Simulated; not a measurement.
For NiAs-type CoSb, PBE (plane waves, PAW) gives:

```
Item                                    Result
------------------------------  --------------
equilibrium lattice constant a         3.881 Å
c axis length                          5.194 Å
bulk modulus                           133 GPa
cohesive energy                   3.99 eV/atom
formation enthalpy              -0.136 eV/atom
```

**Question.** What does r²SCAN (PAW) give for the same quantities?

**Answer.** 
- lattice constant a: 3.848 Å (decreases by 0.9 %)
- lattice parameter c: 5.154 Å (falls by 0.8 %)
- bulk modulus: 145 GPa (goes up by 9.0 %)
- cohesive energy: 3.66 eV/atom (shrinks by 0.33 eV/atom)
- formation enthalpy: -0.034 eV/atom (moves by +0.102 eV/atom)

For comparison: formation enthalpy -0.217 ± 0.04 eV/atom (measured, 298 K, copied from a table, unchecked, not corrected to a static lattice; as tabulated in Wang et al. (2021), doi:10.1038/s41598-021-94550-5).

Changes are worked out from the printed values.

Unless a cell is named, each level is at its own relaxed cell (PBE 16.93, r²SCAN 16.53 Å³/atom).

Levels without +SOC leave out spin–orbit coupling, which shifts energies and cells of such heavy elements.

The crystal itself was run without spin with PBE, r²SCAN.

Caveats: an element that serves as reference relaxed to a cell well above its measured volume (PBE). The program's density-functional and Hartree–Fock values are scalar-relativistic unless marked +SOC, with PAW data made under PBE.
